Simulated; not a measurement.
Defect: interstitial H in TiO2 (Pbca), charge state +1. Level of theory: PBE, PAW (plane waves to 420 eV).

Settings: 96 host sites, the relaxed PBE lattice, the Γ point alone, smearing 0.01 eV, spin-restricted, no image-charge correction. Static, classical nuclei. The charge state is imposed; whether it is stable for some Fermi level was not computed. Sites that were not tried may lie lower. The start lies 0.068 eV above the lowest site run (PBE).

Barriers: single points on a 2×2×2 k-point mesh shifted by half a step at the bands' geometries.

Relaxed starting cell (atoms counted from 1):

```
CELL_PARAMETERS angstrom
     10.33969     0.00000     0.00000
      0.00000     9.25793     0.00000
      0.00000     0.00000    11.00846
ATOMIC_POSITIONS crystal
  Ti 0.06772 0.37237 0.20656
  Ti 0.06774 0.37007 0.70546
  Ti 0.56757 0.37261 0.20490
  Ti 0.57065 0.36996 0.70513
  Ti 0.43200 0.63095 0.29642
  Ti 0.42930 0.62683 0.78981
  Ti 0.93088 0.62810 0.29676
  Ti 0.93666 0.63005 0.79232
  Ti 0.18235 0.62995 0.45658
  Ti 0.18192 0.63175 0.95745
  Ti 0.68155 0.62942 0.45604
  Ti 0.69795 0.62116 0.95238
  Ti 0.31628 0.36915 0.04463
  Ti 0.31834 0.37123 0.54436
  Ti 0.81885 0.36348 0.04971
  Ti 0.81866 0.37047 0.54485
  Ti 0.31579 0.13613 0.30006
  Ti 0.31780 0.13114 0.79388
  Ti 0.81853 0.12800 0.29570
  Ti 0.81948 0.12789 0.79500
  Ti 0.17811 0.86934 0.20803
  Ti 0.18402 0.87099 0.70558
  Ti 0.68201 0.86997 0.20568
  Ti 0.68312 0.87070 0.70540
  Ti 0.42505 0.88868 0.05603
  Ti 0.43244 0.87274 0.54509
  Ti 0.93161 0.87097 0.04539
  Ti 0.93226 0.86968 0.54500
  Ti 0.06623 0.12770 0.45569
  Ti 0.06864 0.12722 0.95474
  Ti 0.56889 0.12962 0.45561
  Ti 0.56855 0.13131 0.95400
  O  0.23278 0.27221 0.19686
  O  0.23201 0.26997 0.69540
  O  0.73182 0.27043 0.19542
  O  0.73203 0.27028 0.69667
  O  0.26798 0.73096 0.30594
  O  0.26729 0.72983 0.80565
  O  0.76792 0.72979 0.30485
  O  0.76997 0.72882 0.80476
  O  0.01844 0.72965 0.44605
  O  0.01850 0.72975 0.94624
  O  0.51825 0.72872 0.44865
  O  0.50793 0.71493 0.96234
  O  0.48139 0.26994 0.05439
  O  0.48224 0.27025 0.55498
  O  0.98158 0.26869 0.05496
  O  0.98159 0.27005 0.55470
  O  0.48061 0.23120 0.30515
  O  0.48233 0.22966 0.80454
  O  0.98102 0.23003 0.30444
  O  0.98218 0.22949 0.80464
  O  0.01724 0.77052 0.19692
  O  0.01948 0.76999 0.69478
  O  0.51682 0.77413 0.20020
  O  0.51909 0.77103 0.70181
  O  0.26694 0.77096 0.05732
  O  0.26920 0.76961 0.55586
  O  0.76841 0.76889 0.05411
  O  0.76872 0.76984 0.55489
  O  0.23160 0.22955 0.44563
  O  0.23191 0.22928 0.94575
  O  0.73179 0.22952 0.44603
  O  0.73233 0.22931 0.94609
  O  0.40842 0.01035 0.42690
  O  0.40828 0.01048 0.92636
  O  0.90778 0.01029 0.42647
  O  0.90845 0.01013 0.92630
  O  0.09141 0.98912 0.07415
  O  0.09152 0.98917 0.57392
  O  0.59139 0.98971 0.07320
  O  0.59208 0.98863 0.57421
  O  0.33947 0.99376 0.17776
  O  0.34209 0.98959 0.67659
  O  0.84145 0.98925 0.17615
  O  0.84272 0.98915 0.67655
  O  0.15729 0.01145 0.32492
  O  0.15883 0.01099 0.82383
  O  0.65802 0.01100 0.32352
  O  0.65918 0.00987 0.82413
  O  0.15803 0.48899 0.07417
  O  0.15890 0.48881 0.57372
  O  0.65889 0.48848 0.07287
  O  0.65857 0.48894 0.57421
  O  0.34146 0.51010 0.42544
  O  0.34119 0.50967 0.92643
  O  0.84186 0.51048 0.42655
  O  0.84496 0.50776 0.92721
  O  0.09180 0.51087 0.32451
  O  0.09210 0.51096 0.82320
  O  0.59160 0.51093 0.32396
  O  0.59014 0.51251 0.82346
  O  0.41114 0.49431 0.17296
  O  0.40723 0.48940 0.67433
  O  0.90843 0.48893 0.17726
  O  0.90872 0.48926 0.67606
  H  0.47027 0.63677 0.01207
```
Cell charge +1.

End state 1 differs by these moves (Å; atoms that move under 0.08 Å are left out):

```csv
atom,element,Δx,Δy,Δz
3,Ti,-0.02,-0.06,0.10
12,Ti,-0.08,0.27,-0.09
15,Ti,0.07,0.05,-0.06
17,Ti,-0.02,-0.10,-0.04
25,Ti,0.08,-0.16,-0.11
44,O,0.14,0.17,-0.20
83,O,-0.15,-0.03,-0.12
93,O,-0.03,-0.07,0.07
97,H,1.20,-1.87,-0.07
```

Task: What forward and backward barriers to end state 1 does PBE, PAW give?

Result: forward 1.03 eV, backward 1.01 eV; at the saddle point atom 97 has neighbours O at 1.27, O at 1.29; Ti at 1.98 Å. The check of the saddle point's order was inconclusive.
